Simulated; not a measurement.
**A self-consistent single point of Cl (P1, 4 atoms in the cell) with the unnamed code**

Method of the run: PBE (plane waves, PAW; the unnamed code).

This input was run:

Unnamed-code input:
```yaml
crystal:
  lattice:
    - [2.240000, -3.120000, 0.000000]
    - [2.240000, 3.120000, 0.000000]
    - [0.000000, 0.000000, 8.260000]
  atoms:
    - { symbol: Cl, position: [0.877314, 0.880158, 0.899434] }
    - { symbol: Cl, position: [0.620477, 0.617891, 0.397718] }
    - { symbol: Cl, position: [0.381456, 0.378197, 0.602844] }
    - { symbol: Cl, position: [0.120754, 0.123755, 0.100004] }
kpoints:
  mp_grid: { grid: [7, 7, 3] }
hamiltonian:
  xc: pbe
  pseudopotentials: { kind: paw }
scf:
  occupations: { method: fermi_dirac, width: 0.02 eV }
output:
  forces: true
  eigenvalues: true
  stress: true
```

The program printed (abridged):

```
WARN basis.ecutwfc = 420 eV, the default
WARN dft: RAYON_NUM_THREADS=1 ignored (pool sized by the plan → 1); use --threads N
Pseudopotentials: kind: paw
Pseudopotential: Cl, paw, valence charge 7
Crystal: 4 atoms, lattice volume = 115.455 Å³
Basis set: ecut = 420 eV, 2287 PW (Γ), exchange–correlation on 54×54×120 points (8 copies of the dense FFT grid, shifted against one another)
Bands: 18, of which v1, the nominal top of the filled ones, is band 14 counted from 1 (13 counted from 0)
Symmetry: 1 space group operations
Space group: P1 (ITA 1), of the structure as read, at distance tolerance 4.9e-5 Å
k-points: 74 of 147 (time reversal used)
Initial density: superposition of atomic densities (neutral atoms: chi_scale 0, normalization atom), corrected by the library's trained network
Initial wavefunctions: pseudopotential atomic-orbital guess
Eigensolver: davidson
Functional: x = pbe(κ = 0.804, μ = 0.2195149727645171), c = pbe(β = 0.06672455060314922)
SCF iter   1: F=—  HF=-4317.894387 eV  |F-HF|=—  |Δ(HF+E_count)|=         —  Δρ=1.52e-3  dr2=1.21e-3  ethr=1.77e-3  ⟨swp⟩=6.6  Hψ=7607  notcnv=0
all-band conjugate gradients solve this SCF's bands
preconditioner: auto → Resta (q_TF=auto, 2.155 Å⁻¹)
SCF iter   2: F=—  HF=-4317.895090 eV  |F-HF|=—  |Δ(HF+E_count)|=   7.03e-4  Δρ=8.60e-4  dr2=4.09e-4  ethr=4.33e-6  ⟨swp⟩=2.0  Hψ=2943  notcnv=0
SCF iter   3: F=—  HF=-4317.895061 eV  |F-HF|=—  |Δ(HF+E_count)|=   2.86e-5  Δρ=1.81e-4  dr2=3.99e-5  ethr=1.46e-6  ⟨swp⟩=2.0  Hψ=2472  notcnv=0
SCF iter   4: F=—  HF=-4317.895057 eV  |F-HF|=—  |Δ(HF+E_count)|=   4.41e-6  Δρ=7.80e-5  dr2=5.18e-6  ethr=1.43e-7  ⟨swp⟩=2.3  Hψ=2088  notcnv=0
SCF iter   5: F=—  HF=-4317.895056 eV  |F-HF|=—  |Δ(HF+E_count)|=   8.71e-7  Δρ=1.24e-5  dr2=2.33e-7  ethr=1.85e-8  ⟨swp⟩=2.0  Hψ=2072  notcnv=0
SCF iter   6: F=-4317.895056 eV  HF=-4317.895056 eV  |F-HF|=5.43e-8  |Δ(HF+E_count)|=   2.33e-7  Δρ=6.96e-6  dr2=7.85e-8  ethr=3.57e-10  ⟨swp⟩=5.1  Hψ=5878  notcnv=0
SCF 1 converged in 6 iterations: F = -4317.895056 eV  dr2 = 7.85e-8
SCF converged after 6 iterations
Free energy (F): -4317.895056 eV
Harris-Foulkes:  -4317.895056 eV  (|F-HF|=5.43e-8)
Internal energy: -4317.895056 eV  (E = F + TS)
E sigma→0 (E₀):  -4317.895056 eV
Fermi energy:    1.797240 eV
--- Per-component energies (eV) ---
  E_band       = -148.101640
  E_kinetic    = 639.763233
  E_local      = -1126.829270  (includes V_loc(G=0)·N_el)
  E_nonlocal   = 114.755845
  E_hartree    = 346.817605
  E_xc         = -424.884208
  E_vxc        = -483.122518  (∫ρ·V_xc dr)
  E_paw        = -2635.967758  (= ΣΔE_a)
  E_vpaw       = 13.696356  (= ΣTr[D̂ρ^β])
  E_aug_tail   = 0.000367  (compensation charges beyond the density's cutoff)
  E_ewald      = -1231.550870
  E_smearing   = -0.000000  (= −TS)
  E_closure    = 0.000000  (closes the sum)
  Σ components = -4317.895056   (vs F -4317.895056, Δ=0.00e0)
--- Forces (eV/Å), atoms counted from 1 ---
  atom   1  Cl    -0.28949491    -0.00218899    -0.55921207
  atom   2  Cl     0.09320254     0.00125435    -0.20163877
  atom   3  Cl    -0.09358421     0.00285877     0.19895064
  atom   4  Cl     0.28979679    -0.00192428     0.56190643
  max |Σ_I F_I| component: 7.98e-5 eV/Å
--- Stress (GPa, compression-positive) ---
        1.162468       0.000236       0.517182
        0.000236       1.290154       0.000607
        0.517182       0.000607       1.904314
  P = ⅓ Tr σ = 1.4523 GPa (14.523 kbar)
  The stress holds the Pulay correction. Without it, at fixed plane waves, as pw.x and ABINIT print it: P = 1.4503 GPa
--- Band table (eV; the first three rows and the last of 74) ---
  k-point 0: bands = ["-16.3034", "-16.0440", "-12.1164", "-11.5449", "-4.9385", "-4.0286", "-2.1977", "-2.0923", "-1.7953", "-1.7034", "-0.1597", "0.2068", "0.4083", "0.5020", "3.0617", "3.7623", "7.3833", "7.7956"]
  k-point 1: bands = ["-16.2749", "-16.0789", "-11.9776", "-11.6901", "-4.7382", "-4.2911", "-2.1079", "-2.0129", "-1.7948", "-1.7040", "-0.1394", "0.0540", "0.4314", "0.4783", "3.1654", "3.5366", "7.6876", "7.9283"]
  k-point 2: bands = ["-16.2714", "-16.0252", "-12.0874", "-11.5745", "-4.9250", "-4.0790", "-2.3531", "-2.2538", "-1.9092", "-1.8165", "-0.0433", "0.2542", "0.3642", "0.4534", "3.0814", "3.7293", "7.7679", "8.0660"]
  k-point 73: bands = ["-16.1261", "-15.9486", "-11.8830", "-11.7408", "-4.6643", "-4.4200", "-2.9697", "-2.9416", "-2.2297", "-2.1325", "-0.0814", "0.0902", "0.2925", "0.4227", "3.2914", "3.5066", "9.1140", "9.4335"]
```

The run converged in 6 iterations.

The starting cell has typed, rounded lattice constants, without a prior relaxation at this level. Its atoms were displaced at random from the sites of space group no. 64. The unnamed code's pressure includes its estimate of the finite-basis (Pulay) stress.
